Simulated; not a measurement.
Take Pd in the fcc (Cu type) structure (space group Fm-3m, No. 225; a = 3.8414 Å; relaxed with 0.1 eV smearing) as the base. Axes: x, y, z lie along the cube axes.

Computed with LDA, without spin-orbit coupling.

Strains are applied to the cell and any free atomic positions relax.

One change was made to it. Results:

The shortest interatomic distance decreases by 0.046 Å (2.716 Å → 2.670 Å); the energy rises by 4.8 meV/atom.

Which change produced these results?
A. tensor shear ε_xy = +1.14 %
B. tensor shear ε_xy = +1.71 %
C. tensor shear ε_xy = +2.00 %

B, tensor shear ε_xy = +1.71 %. For comparison, the energy relative to the base in the other runs: tensor shear ε_xy = +2.00 % gives +6.6 meV/atom; tensor shear ε_xy = +1.14 % gives +2.1 meV/atom.

Whether these cells are dynamically stable was not tested. All final runs are without spin polarisation.
